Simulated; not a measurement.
Consider this model of liquid or glassy (it is in mid-quench) Al$_{30}$O$_{48}$H$_{6}$. The frame is taken from the quench, at a set temperature of 1350 K (mean kinetic temperature of the ramp that ends there 1348 K), run with the CHGNet potential and a short-range wall. O atoms were pushed apart under 1.9 Å during the dynamics, to hinder bonds among them. The volume is set by the preparation, not predicted. It is a model cell: composition and starting density were chosen by hand, and all elements were melted together. The stretch lasted under a few ps.

```xyz
84
Lattice="9.6205 0.0000 0.0000 0.0000 9.6205 0.0000 0.0000 0.0000 9.6205" Properties=species:S:1:pos:R:3 pbc="T T T"
Al     8.6181     2.1708     1.9296
Al     6.9546     2.6700     4.6718
Al     0.3125     1.6327     5.3231
Al     0.2185     7.9623     5.0414
Al     3.6267     6.1527     7.1553
Al     3.4468     7.2219     4.6040
Al     5.6923     3.9635     7.4524
Al     0.9635     1.3038     8.3791
Al     2.3711     0.2973     1.3968
Al     3.8354     4.8741     2.3260
Al     6.3895     9.1295     0.7102
Al     6.0468     6.3557     9.0797
Al     4.3697     1.9919     2.9496
Al     7.0191     7.4786     3.8671
Al     8.2383     3.9519     8.4642
Al     7.5467     0.9909     7.3292
Al     9.2161     8.4370     1.7407
Al     2.0630     8.8499     6.5609
Al     1.6782     3.3308     3.1126
Al     5.7324     5.3395     4.7687
Al     5.0338     0.2200     5.2807
Al     2.1165     6.7374     1.5376
Al     9.3247     8.2450     8.5904
Al     8.3559     6.1305     6.6501
Al     4.7112     1.6985     0.0842
Al     6.8122     4.5513     2.0687
Al     4.3955     8.7114     2.5490
Al     4.7045     9.1172     7.9760
Al     0.0435     5.7964     3.2787
Al     1.1546     4.0217     6.5263
O      0.0531     3.0507     8.9709
O      7.4141     5.6046     8.1351
O      7.7361     3.5348     1.0566
O      8.9164     0.4860     8.1971
O      7.6890     2.7935     3.2084
O      1.8789     7.5403     5.3558
O      5.1147     0.4013     1.6608
O      2.8225     5.2443     0.6213
O      4.7429     8.5819     4.1602
O      0.7016     0.0287     5.3276
O      5.7400     1.5222     4.2448
O      5.7880     3.7126     5.5967
O      5.5903     5.6064     0.9239
O      3.6319     0.2252     6.1620
O      6.0758     9.5854     6.5988
O      8.2859     8.5794     4.0632
O      4.4341     6.1981     5.5577
O      6.9882     2.6988     7.8837
O      4.8149     5.2881     8.1051
O      5.7086     7.9798     9.1036
O      9.5218     5.9908     4.9600
O      3.5449     7.8114     7.6718
O      5.7583     0.5886     8.9356
O      0.6471     9.5921     1.1395
O      2.8881     0.8637     3.0215
O      0.8494     6.9667     9.4531
O      1.6179     9.2597     8.4012
O      9.3775     4.7659     7.2311
O      1.0378     4.8162     2.3201
O      4.6649     3.0239     1.3748
O      3.4163     6.5686     2.9655
O      7.8393     5.8545     2.9463
O      8.0875     7.7817     0.5234
O      7.7925     0.3070     1.9683
O      5.4425     4.8521     3.2958
O      7.0413     6.3612     5.4483
O      0.8269     3.2569     4.6139
O      9.1880     7.8294     6.9294
O      8.1097     1.9358     5.8006
O      6.1749     7.7898     2.2117
O      3.3583     3.5947     3.6058
O      3.2278     8.3291     1.3479
O      0.6484     7.4396     2.5526
O      2.9279     1.4281     0.0506
O      0.6820     2.5521     1.9677
O      2.5602     5.0629     6.4796
O      4.6341     2.7352     8.2381
O      1.1806     2.2293     6.9111
H      3.8305     2.5867     7.7536
H      0.3960     3.0403     0.2727
H      3.4996     5.0049     9.5950
H      0.5043     6.0969     9.2788
H      6.1092     6.9092     1.7315
H      7.1825     0.3662     2.7032
```

Level of theory: PBE, scalar-relativistic without spin-orbit coupling (plane waves to 420 eV, PAW). Sampling: the zone centre alone; Fermi-Dirac width 0.1 eV; no spin polarisation.

Problem. What static pressure (without the ions' kinetic part) does the frame have on this sampling and cutoff?

Solution. 4.09 GPa

Problem. List the forces that the calculation returns.

Solution. 
```csv
atom,Fx,Fy,Fz
Al1,0.08,0.72,-0.93
Al2,-0.22,-0.72,2.59
Al3,-0.89,3.64,1.38
Al4,-3.53,-0.76,-0.66
Al5,0.07,0.02,0.24
Al6,-0.65,-0.35,-0.25
Al7,0.32,-3.26,-0.95
Al8,-0.04,0.11,1.52
Al9,-1.56,1.21,-1.61
Al10,2.18,-1.49,-1.05
Al11,1.70,-1.30,-0.28
Al12,-0.16,-2.29,-0.37
Al13,-0.52,1.26,-0.79
Al14,1.91,-2.17,-0.50
Al15,0.42,-1.19,1.27
Al16,-2.87,1.67,-1.56
Al17,-2.74,1.35,-0.01
Al18,1.91,2.16,2.55
Al19,-0.86,0.39,-0.05
Al20,0.39,-0.53,6.07
Al21,1.27,2.20,-0.09
Al22,-0.79,0.66,-1.38
Al23,2.17,1.62,2.27
Al24,2.13,0.58,-1.96
Al25,-2.29,3.04,2.23
Al26,-0.74,1.21,0.14
Al27,-0.12,-0.52,-3.01
Al28,1.00,-1.23,-1.81
Al29,-2.24,0.23,-0.58
Al30,1.21,-0.08,-1.97
O31,1.65,-1.96,0.83
O32,-1.39,-0.36,0.71
O33,0.88,-0.11,-3.83
O34,-0.62,-0.84,0.97
O35,-0.04,1.31,0.72
O36,2.89,0.13,-0.13
O37,0.55,1.49,0.32
O38,0.47,0.23,2.37
O39,0.03,-2.56,1.93
O40,1.44,-1.35,0.63
O41,-3.29,-1.53,-1.13
O42,1.10,1.73,1.43
O43,1.73,-0.46,2.02
O44,-3.00,-0.24,2.26
O45,2.12,-0.25,1.41
O46,1.12,-0.46,0.14
O47,0.66,1.07,-0.80
O48,1.54,2.52,0.69
O49,0.65,1.62,0.23
O50,-0.68,0.47,-0.46
O51,0.26,1.99,1.39
O52,-0.59,-0.38,-0.99
O53,1.60,0.92,0.53
O54,0.68,1.21,-0.51
O55,1.75,0.14,-0.22
O56,0.68,0.84,0.46
O57,-1.10,-0.29,-3.38
O58,-0.90,-0.38,0.04
O59,1.79,2.23,0.45
O60,0.54,-0.80,1.88
O61,-0.79,-0.76,0.01
O62,-0.26,0.13,-0.54
O63,0.23,1.88,-2.01
O64,0.59,1.44,-2.22
O65,0.23,-0.95,-4.71
O66,-1.63,0.79,-1.12
O67,-0.75,-1.22,2.48
O68,-1.19,-2.55,-1.39
O69,1.53,-1.37,-0.37
O70,-1.15,1.02,1.28
O71,-0.23,-0.79,-1.88
O72,-2.02,-0.80,-0.77
O73,2.00,-2.80,2.05
O74,-0.55,-1.17,0.25
O75,-0.83,-2.70,-0.89
O76,-2.55,-2.17,1.00
O77,-0.43,0.65,-1.09
O78,0.30,0.20,-1.27
H79,-1.24,-0.09,-0.29
H80,0.05,0.57,0.79
H81,0.45,0.35,-0.42
H82,-0.14,-1.07,-0.03
H83,-0.48,-1.01,-0.42
H84,-0.20,0.28,1.14
```
(forces in eV/Å)
